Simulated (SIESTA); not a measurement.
**Sensitivity of a calculation on LaP3O9 (C222_1, 26 atoms in the cell) to its settings**

```
CELL_PARAMETERS angstrom
      4.39692    -5.73260     0.00000
      4.39692     5.73260     0.00000
      0.00000     0.00000     7.50804
ATOMIC_POSITIONS crystal
  La 0.87306 0.87306 0.00000
  La 0.12694 0.12694 0.50000
  P  0.33304 0.68148 0.04804
  P  0.66696 0.31852 0.54804
  P  0.68148 0.33304 0.95196
  P  0.31852 0.66696 0.45196
  P  0.25240 0.25240 0.00000
  P  0.74760 0.74760 0.50000
  O  0.25306 0.46964 0.96090
  O  0.74694 0.53036 0.46090
  O  0.46964 0.25306 0.03910
  O  0.53036 0.74694 0.53910
  O  0.77666 0.52226 0.03611
  O  0.22334 0.47774 0.53611
  O  0.52226 0.77666 0.96389
  O  0.47774 0.22334 0.46389
  O  0.37469 0.62531 0.25000
  O  0.62531 0.37469 0.75000
  O  0.82468 0.86226 0.33377
  O  0.17532 0.13774 0.83377
  O  0.86226 0.82468 0.66623
  O  0.13774 0.17532 0.16623
  O  0.22050 0.82588 0.45910
  O  0.77950 0.17412 0.95910
  O  0.82588 0.22050 0.54090
  O  0.17412 0.77950 0.04090
```

Base run A: SIESTA 5.4.2 with GGA PBEsol, numerical atomic orbitals DZP, PseudoDojo PBEsol standard norm-conserving potentials (rewritten from UPF to PSML), self-consistent single point.

Its settings: XC.functional = GGA; XC.authors = PBEsol; potentials = PseudoDojo PBEsol standard; PAO.BasisSize = DZP; PAO.EnergyShift = 0.01 Ry; MeshCutoff = 350 Ry; kgrid.MonkhorstPack = 4 4 4; OccupationFunction = FD; ElectronicTemperature = 10 K; MaxSCFIterations = 150; SCF.Mixer.Method = Pulay; SCF.Mixer.Weight = 0.1; SCF.Mixer.History = 8; SCF.DM.Tolerance = 1.0E-04.

The starting cell comes from a database of computed structures (which also holds hypothetical and non-ambient phases and stackings), without a prior relaxation at this level. Its lattice was rescaled by a random factor within 2.5 % of one. Values carry the incompleteness of an atom-centred basis.

ΔF is the free energy per atom less that of run A. 

Runs:
- B: MeshCutoff: 350 Ry → 280 Ry
- C: ElectronicTemperature: 10 K → 2320.9 K
- D: kgrid.MonkhorstPack: 4 4 4 → 10 10 9
- E: lattice scaled by 1.03; MeshCutoff: 350 Ry → 210 Ry
- F: SCF.DM.Tolerance: 1.0E-04 → 1.0E-05
- G: Diag.Algorithm: default → QR
- H: PAO.EnergyShift: 0.01 Ry → 0.001 Ry

```csv
run,ΔF (meV/atom),pressure (GPa),largest force (eV/Å),gap on the mesh (eV),k-points
A,0.00,-2.63,0.653,5.267,44
B,0.17,-2.63,0.650,5.267,44
C,0.00,-2.63,0.653,5.267,44
D,0.00,-2.63,0.653,5.263,460
E,72.7,-13.64,1.443,4.535,44
F,0.00,-2.63,0.653,5.267,44
G,0.00,-2.63,0.653,5.267,44
H,-169.8,-1.02,0.569,5.281,44
```

Run D against A: The free energy is nearly the same (within 1 meV/atom), the pressure stays at -2.63 GPa, the largest force stays at 0.653 eV/Å and the gap on the mesh hardly changes (5.267 to 5.263 eV).

Run H against A: The free energy goes down by 170 meV/atom, the pressure goes from -2.63 to -1.02 GPa, the largest force goes from 0.653 to 0.569 eV/Å and the gap on the mesh goes from 5.267 to 5.281 eV.
